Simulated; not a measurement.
# Rh: uniaxial strain ε_yy = −3.88 %

Base system: Rh in the fcc (Cu type) structure (space group Fm-3m, No. 225; a = 3.8322 Å; relaxed with 0.1 eV smearing). Axes: x, y, z lie along the cube axes.

Perturbation: uniaxial strain ε_yy = −3.88 %, all other strain components held at zero; the atoms relax in the strained cell.

Level of theory: PBE, PAW, cutoff 420 eV, scalar-relativistic without spin-orbit coupling, earlier PAW set. k-mesh 29×29×29 (Γ-centred); smearing 0.1 eV (Fermi–Dirac).

The volume per atom falls by 0.55 Å³ to 13.52 Å³ and the space group goes from Fm-3m (No. 225) to I4/mmm (No. 139). The shortest interatomic distance decreases by 0.052 Å to 2.658 Å and the energy grows by 29 meV/atom. The pressure (mean of the normal stresses, compression positive) goes from zero to 11.4 GPa and the band gap remains zero. The stress (xx, yy, zz, yz, xz, xy; compression positive) amounts to (8.2, 17.8, 8.2, 0.0, 0.0, 0.0) GPa.

Final structure:

```xyz
1
Lattice="0.0000 1.8417 1.9161 1.9161 0.0000 1.9161 1.9161 1.8417 0.0000" Properties=species:S:1:pos:R:3 pbc="T T T"
Rh     0.0000     0.0000     0.0000
```

No phonon test of stability was made. The final runs are not spin-polarised.
